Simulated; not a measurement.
These are PBE (plane waves to 420 eV, PAW) values and carry that method's errors.

Planar average of the electrostatic potential across the slab, in eV from the Fermi level, for a constructed model of the (0001) surface of hcp Hf, a layer of Ta in place of the second plane (bottom of the slab: a bare face, its two planes held):

```
z (Å)  V (eV)
-----  ------
3.77     4.35
4.06     4.35
4.35     4.34
4.64     4.33
4.93     4.31
5.22     4.26
5.51     4.18
5.80     4.02
6.09     3.73
6.38     3.19
6.67     2.21
6.96     0.48
7.25    -2.59
7.54    -7.64
7.83   -12.10
8.12   -13.72
8.41   -13.07
8.70    -9.84
8.99    -4.55
9.28    -0.99
9.57    -0.58
9.86    -3.24
10.15   -8.44
10.44  -12.39
10.73  -13.56
11.02  -12.49
11.31   -8.62
11.60   -3.44
11.89   -0.70
12.18   -0.89
12.47   -4.09
12.76   -9.31
13.05  -12.72
13.34  -13.46
13.63  -12.01
13.92   -7.77
14.21   -2.84
14.50   -0.67
14.79   -1.40
15.08   -5.19
15.37  -10.32
15.66  -13.14
15.95  -13.43
16.24  -11.42
16.53   -6.70
16.82   -2.23
17.11   -1.02
17.40   -3.38
17.69   -8.59
17.98  -14.55
18.27  -17.36
18.56  -14.68
18.85   -8.83
19.14   -3.85
19.43   -2.05
19.72   -4.39
20.01   -9.37
20.30  -12.85
20.59  -13.77
20.88  -12.47
21.17   -8.32
21.46   -3.17
21.75    0.09
22.04    1.91
22.33    2.94
22.62    3.51
22.91    3.82
23.20    3.98
23.49    4.07
23.78    4.11
24.07    4.14
24.36    4.15
24.65    4.16
24.94    4.16
```

Set-up: 6 atoms, 12.6 Å thick at the start; mesh 13x13x1; 0.1 eV smearing; dipole correction on; 2 atoms held, the rest relaxed; held to the start's symmetry, so lower structures may exist; no spin, no spin-orbit, no U. It is one candidate, not shown to be the stable structure of the face.

The vacuum level lies 4.16 eV above the Fermi level over the top face and 4.35 eV above it under the bottom face.
